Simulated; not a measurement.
# PbTiO$_{3}$ (space group P4mm, No. 99)

```cif
data_O3PbTi
_chemical_formula_sum 'Ti1 Pb1 O3'
_space_group_name_H-M_alt 'P 1'
_space_group_IT_number 1
_cell_length_a 3.83904
_cell_length_b 3.83904
_cell_length_c 4.78148
_cell_angle_alpha 90.000
_cell_angle_beta 90.000
_cell_angle_gamma 90.000
loop_
_space_group_symop_operation_xyz
  'x, y, z'
loop_
_atom_site_label
_atom_site_type_symbol
_atom_site_fract_x
_atom_site_fract_y
_atom_site_fract_z
_atom_site_occupancy
Ti1 Ti 0.50000 0.50000 0.48107 1
Pb1 Pb 0.00000 0.00000 0.04007 1
O1 O 0.50000 0.50000 0.84497 1
O2 O 0.50000 0.00000 0.36994 1
O3 O 0.00000 0.50000 0.36994 1
```

Method: PBE/PAW, no spin-orbit coupling. Settings: 9×9×7 k-points, 0.05 eV Fermi–Dirac smearing.

The volume per atom comes out as 14.09 Å³ and the density comes out as 7.14 g/cm³. The band gap is 1.97 eV, indirect, X → Z, the lowest conduction-band minima above the VBM is Z (0, 0, 1/2) 1.97 eV; M (1/2, 1/2, 0) 2.82 eV; X (0, 1/2, 0) 2.89 eV; A (1/2, 1/2, 1/2) 2.98 eV and the total energy comes out as -3222.511 eV/atom (σ→0; compares only within this code and set-up).

With Pb present, leaving out spin-orbit coupling can change the band edges. Stability against distortions was not tested. The final runs are not spin-polarised.
